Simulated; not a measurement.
## A constructed model of the (0001) surface of hcp Co, ferromagnetic, a layer of Mn in place of the third plane (bottom of the slab: a bare face, its two planes held)

The numbers are results of PBE (plane waves to 420 eV, PAW), not measurements.

Set-up: 6 atoms, 10.2 Å thick at the start with caps and adatoms (thin: gaps and levels are the slab's own); mesh 17x17x1; 0.1 eV smearing; dipole correction on; 2 atoms held, the rest relaxed; start symmetry kept, larger cells not searched; spin-polarised, ending with about 6.8 μB a cell, the Mn moment small (about 0.6 μB) and opposite to those of Co, though it was started parallel at 4 μB; this is one run from one set of starting moments, so a lower magnetic state is not ruled out; orders that need a larger cell were not tried, no spin-orbit, no U. In PBE it is, or lies within 0.01 eV a 1x1 cell of, the lowest of the 2 structures of its composition computed so far; not all subsurface sites were tried, and no larger cells.

| Item | Value |
|---|---|
| work function of the top face | 4.97 eV |
| energy released by relaxation (from a guessed start, the planes next to Mn set wider apart than those of Co) | 0.082 eV |
| magnetic moment of the cell | 6.76 μB |
| cost | about 4 core-minutes (a rough figure) |
